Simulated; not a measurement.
The reference is Ag₂S in the anti-fluorite structure (space group Fm-3m, No. 225; a = 6.1913 Å). Axes: x, y, z lie along the cube axes.

Structures relaxed with DFT with r2SCAN, PAW potentials and a 500 eV plane-wave cutoff, spin-orbit coupling left out.

Base:

Simulated powder pattern, Cu Kα, λ = 1.54184 Å (kinematic, ideal powder, no thermal factors, no anomalous dispersion; the 10 strongest lines at most, above 2 %, up to 2θ = 90°):

```csv
2θ (°),I/Imax (%),hkl
24.91,4.8,(111)
28.84,74,(200)
41.24,100,(220)
51.11,20,(222)
59.74,16,(400)
67.68,24,(420)
75.18,31,(422)
89.56,10,(440)
```

After one change:

Simulated powder pattern, Cu Kα, λ = 1.54184 Å (kinematic, ideal powder, no thermal factors, no anomalous dispersion; the 14 strongest lines at most, above 2 %, up to 2θ = 90°):

```
2θ (°)  I/Imax (%)
------  ----------
24.92          6.8
27.07           42
29.70           66
40.62          100
42.51           44
51.12           28
55.83          9.4
61.68           14
64.52           13
68.60           11
69.94           10
72.61           17
76.50           29
87.93           10
```

**Question.** What was done to the base?
A) uniaxial strain ε_zz = +4.78 %
B) uniaxial strain ε_zz = −1.32 %
C) 1 GPa uniaxial tension along z
D) biaxial strain +1.89 %, plane normal [001]

**Answer.** C, 1 GPa uniaxial tension along z. Its volume per atom is 19.86 Å³ against 19.78 Å³, and its space group is I4/mmm (No. 139).

Relaxations keep the symmetry that start and load share; stability was not tested. The cell may lie outside the range where this phase exists.
